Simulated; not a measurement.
Partial pair distribution functions of a relaxed model of amorphous alumina (Al₃₂O₄₈), broadened by 0.06 Å; density 2.86 g/cm³. Method: PBE, scalar-relativistic without spin-orbit coupling (plane waves to 420 eV, PAW).

It comes from a melt-quench run on a machine-learned potential (CHGNet), relaxed afterwards by DFT. O atoms were pushed apart under 1.9 Å during the dynamics, to hinder bonds among them. The hot cell started wider than the set density and was brought back towards it in steps. It is the lowest in DFT energy of 2 quenches. It is a model cell: composition and starting density were chosen by hand, and all elements were melted together. No dispersion term was used. Its density started from a set value of 2.79 and ended at 2.86 g/cm³. Cooling (nominally 83 K/ps over its main leg) ran many orders faster than in experiment, which tends to leave more defects and strain. One small periodic cell is one sample of the glass; other quenches scatter about these values. Volume and shape were free in the relaxation.

```tsv
r (Å)	g Al-O	g Al-Al	g O-O
1.50	0.01	0.00	0.00
1.60	0.44	0.00	0.00
1.70	4.52	0.00	0.00
1.80	9.52	0.00	0.00
1.90	4.36	0.00	0.00
2.00	1.27	0.00	0.00
2.10	0.26	0.00	0.00
2.20	0.07	0.00	0.00
2.30	0.06	0.00	0.01
2.40	0.01	0.00	0.30
2.50	0.00	0.05	0.85
2.60	0.07	0.40	1.38
2.70	0.17	1.11	2.54
2.80	0.23	1.34	3.52
2.90	0.37	1.53	3.31
3.00	0.36	2.14	2.47
3.10	0.54	2.82	1.86
3.20	0.74	3.13	1.13
3.30	0.74	2.74	0.94
3.40	1.12	1.50	0.76
3.50	1.11	0.97	0.65
3.60	1.15	0.51	0.49
3.70	1.22	0.18	0.37
3.80	1.21	0.24	0.42
3.90	1.36	0.42	0.41
4.00	1.48	0.67	0.49
4.10	1.35	0.74	0.49
4.20	1.24	0.84	0.53
4.30	1.56	0.76	0.53
4.40	1.61	0.85	0.67
4.50	1.61	1.05	1.00
4.60	1.23	1.05	0.93
4.70	1.07	1.08	0.96
4.80	0.78	1.05	1.14
```

Within 2.36 Å each Al has 4.31 O neighbours on average.
